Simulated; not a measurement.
The reference is CdS in the zinc blende structure (space group F-43m, No. 216; a = 5.8243 Å).

Perturbation: Pt takes the place of S on all its sites, then cell and atoms are relaxed.

Levels (PAW): PBEsol (420 eV, no spin-orbit coupling); r2SCAN (500 eV, spin-orbit coupling left out).

The geometry is relaxed with PBEsol.

| Quantity | Value |
|---|---|
| PBEsol pressure | 0.0 GPa |

Predict the pressure from r2SCAN.

The pressure goes from zero to 1.4 GPa.

Single points use the geometry relaxed with PBEsol. Their cutoffs differ, which shifts pressures a little. No phonon test of stability was made. As relaxed here, CdPt is a hypothetical phase, not in the database extracts checked. The final runs are not spin-polarised.
